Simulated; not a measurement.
Cell and atoms of amorphous Zr22O42 on rock-salt TiN (111): The first 84 atoms are the crystal; the cell repeats, so the film has two interfaces. The lateral cell is the crystal's; the film's thickness and make-up were set by hand, and it can trade atoms with the crystal's faces. No test for moments was run.

The film was packed at random, melted and quenched on the CHGNet potential while the crystal's atoms were held, annealed with the faces free, and all was then relaxed with DFT. O and N atoms were pushed apart under 1.9 Å during the dynamics, to hinder bonds among them. The hot cell started wider than the set density and was brought back towards it in steps. It is the lowest in DFT energy of 8 quenches. It is a model cell: composition and starting density were chosen by hand. No dispersion term was used.

```
Ti18Zr11N24O21
1.0
    9.00904     0.00000     0.00000
    0.00000    10.40274     0.00000
    0.00000     0.00000    19.42072
N Ti Zr O
48 36 22 42
Direct
  0.16886   0.07920   0.02624
  0.99727   0.32111   0.02723
  0.14277   0.56058   0.01600
  0.00132   0.82954   0.02385
  0.50037   0.08195   0.01696
  0.32997   0.33386   0.02308
  0.50584   0.58367   0.02131
  0.34164   0.83207   0.01683
  0.83956   0.08708   0.02066
  0.67000   0.32973   0.02390
  0.83093   0.58367   0.02249
  0.66714   0.83058   0.02453
  0.99770   0.99732   0.14415
  0.16797   0.24313   0.14328
  0.00233   0.49867   0.14177
  0.16063   0.74973   0.14514
  0.33611   0.99405   0.14052
  0.50014   0.24490   0.14135
  0.33286   0.49117   0.14430
  0.50776   0.75321   0.14538
  0.66927   0.00279   0.14165
  0.83314   0.24859   0.14339
  0.66567   0.49936   0.14107
  0.83388   0.75117   0.14388
  0.16683   0.41294   0.26360
  0.00363   0.16543   0.26547
  0.16754   0.91396   0.26467
  0.99797   0.66419   0.26643
  0.49490   0.41176   0.26092
  0.33283   0.16289   0.26499
  0.50007   0.91608   0.26304
  0.33387   0.66309   0.26268
  0.84003   0.41336   0.26086
  0.66601   0.16847   0.26395
  0.83461   0.92041   0.26596
  0.67048   0.67228   0.26163
  0.16905   0.07612   0.38482
  0.99949   0.33258   0.38173
  0.16754   0.57797   0.38346
  0.00422   0.83311   0.38381
  0.49927   0.08302   0.37903
  0.33691   0.33296   0.38417
  0.49715   0.59250   0.38197
  0.33595   0.82729   0.38379
  0.83020   0.09004   0.38293
  0.67197   0.32245   0.38861
  0.85289   0.58355   0.39614
  0.66587   0.83031   0.38194
  0.00927   0.15877   0.07453
  0.16886   0.41751   0.07116
  0.00804   0.65938   0.06444
  0.17783   0.90273   0.06227
  0.33259   0.16598   0.06536
  0.49545   0.42453   0.06386
  0.43994   0.70092   0.94637
  0.49636   0.90744   0.06615
  0.66684   0.16647   0.06610
  0.83153   0.41614   0.06726
  0.66370   0.66555   0.06909
  0.83783   0.91321   0.06470
  0.16678   0.07772   0.20563
  0.00180   0.33318   0.20119
  0.17201   0.58216   0.19866
  0.99904   0.83251   0.20292
  0.50217   0.08202   0.20012
  0.33360   0.32848   0.20292
  0.49877   0.57970   0.20095
  0.33603   0.82680   0.19735
  0.83160   0.08373   0.20277
  0.66652   0.33788   0.20407
  0.83033   0.58613   0.20692
  0.66883   0.83307   0.20295
  0.99514   0.99656   0.33945
  0.16609   0.24592   0.33925
  0.99773   0.49652   0.33265
  0.16511   0.74670   0.33733
  0.33905   0.99413   0.33569
  0.50470   0.24775   0.33444
  0.34370   0.50150   0.33584
  0.50803   0.74676   0.33135
  0.66786   0.99768   0.33938
  0.83482   0.25318   0.32994
  0.67974   0.48055   0.43442
  0.83251   0.74138   0.34499
  0.58997   0.26009   0.62714
  0.11943   0.71716   0.62296
  0.89801   0.21620   0.92781
  0.36863   0.04438   0.73312
  0.60580   0.78547   0.80375
  0.18253   0.00252   0.49551
  0.50970   0.60723   0.67037
  0.77191   0.10591   0.78643
  0.13454   0.46396   0.91431
  0.40645   0.69815   0.48250
  0.02786   0.53313   0.49017
  0.49853   0.05467   0.90317
  0.17764   0.32744   0.63728
  0.91940   0.03091   0.61369
  0.52766   0.89454   0.60739
  0.02444   0.88958   0.79661
  0.37875   0.32469   0.49756
  0.82398   0.59744   0.88679
  0.80014   0.21613   0.48836
  0.82716   0.40738   0.72774
  0.15358   0.22781   0.80455
  0.22436   0.63406   0.78522
  0.92399   0.26675   0.79218
  0.39891   0.35991   0.60210
  0.31393   0.60157   0.90035
  0.20024   0.43158   0.81293
  0.51394   0.49587   0.49321
  0.68219   0.24337   0.72658
  0.62216   0.77222   0.69375
  0.80089   0.21096   0.59499
  0.29848   0.24503   0.72009
  0.21340   0.81376   0.82500
  0.35006   0.88272   0.67905
  0.14938   0.04198   0.75832
  0.07653   0.16746   0.63494
  0.94652   0.05632   0.85904
  0.76898   0.54129   0.79168
  0.34831   0.12933   0.84432
  0.65214   0.45547   0.66045
  0.51461   0.69818   0.57532
  0.82016   0.79948   0.83177
  0.15570   0.39221   0.52809
  0.45281   0.64003   0.77310
  0.57303   0.99186   0.78827
  0.72735   0.95207   0.57933
  0.49773   0.08725   0.64717
  0.95964   0.62612   0.57221
  0.21556   0.65450   0.52075
  0.05473   0.73751   0.72210
  0.87461   0.98859   0.71863
  0.82807   0.41272   0.49732
  0.68626   0.16000   0.88573
  0.89279   0.41646   0.91020
  0.03997   0.61902   0.86425
  0.57857   0.23063   0.51689
  0.08447   0.89836   0.58215
  0.02066   0.43380   0.68192
  0.97237   0.08701   0.50724
  0.38137   0.88959   0.52045
  0.48533   0.86466   0.89148
  0.61122   0.65758   0.89318
  0.28643   0.15200   0.52026
  0.27776   0.59593   0.67006
  0.11786   0.26173   0.90659
```

Computed with PBE, scalar-relativistic without spin-orbit coupling (plane waves to 420 eV, PAW). Sampling: a 3×2×1 Γ-centred mesh; Fermi-Dirac width 0.1 eV; no spin polarisation. On the 2D mesh stress components reach 0.9 GPa and force components 0.04 eV/Å. The crystal spans z = 18.4 to 8.4 Å across the cell's face (c = 19.4 Å).

Cooling (nominally 500 K/ps over its main leg) ran many orders faster than in experiment, which tends to leave more defects and strain. Values belong to this one cell and scatter from quench to quench.

log10 of the states by slice (weights in the atoms' Voronoi cells, binned by the atoms' height, so slices without atoms are blank; states per eV and 1 Å slice, plus 0.01; Gaussian width 0.15 eV), x = z in Å, y = E - EF in eV:

```
|#@#@*#@##*-=---==* |
|#@#@*#@##*:-:::-+# |
|#@#@**@#**:-..:-=* |
|*%#@**@#**::...:-+ |
|*#*%**%*++::.  .:= |
|+**%+*#+==..    .- |
|+**%+*#*-=..    .- |
|+**%+*#*-=..   .:- |
|++*%++**:=..    .- |
|=-+#==+=.-      .: |
|..:=..::           |
|-:-.::.:         . |
|#+*=++=+.-.:--:-== |
|%*#++*+*:*-+**+**+ |
|%*#+***#-#=###*##* |
|%##****%-#*%%#*%%# |
|@#%####@=%##%##%## |
|@#%####@=%##%%#%%# |
|@###*##@=%#%%%#%%# |
|%##***#@=%##%%#%%# |
|%##***#%=%##%%#%## |
|%#%##*#%=%##%%#%%# |
|%#%####%=%##%%#%%# |
|%%%####%=%##%%##%# |
|%%%####%=%##%###%# |
|%%@%%%%%+%#%%##%%# |
|%%@%%%%%+%#%%%#%%# |
|%#%%#%#%+%##%%##%# |
|##%##%#%+%#%%###%# |
|#*%#####=%#%####%# |
|#*%##%##=%######%# |
|*#%%#%##-#+***#*#* |
|**%###**:+-==+=+++ |
```
Scale: ten equal steps from -2.000 (start of ' ') to 1.536 (end of '@'), in the order ' .:-=+*#%@'; x runs from 0.511 to 18.9, y from -6.00 (bottom) to 2.00 (top).

Bulk TiN is a metal. The thin crystal here has N layers at both faces (Ti36N48), so it is richer in N than TiN, and its states nearly vanish about 0.5 eV below the Fermi level. The Fermi level, and with it the onsets below, may thus differ from those at a thick TiN electrode. Summed from the Fermi level, the states in the middle of the film pass 0.03 per atom as follows. Filled states set in 1.4 eV below the Fermi level and empty ones 2.4 eV above. These are onsets in a thin model, which defect states and tails from the crystal can set; they aren't measured barriers. Semilocal gaps of insulators fall short by up to several eV, and these onsets with them.
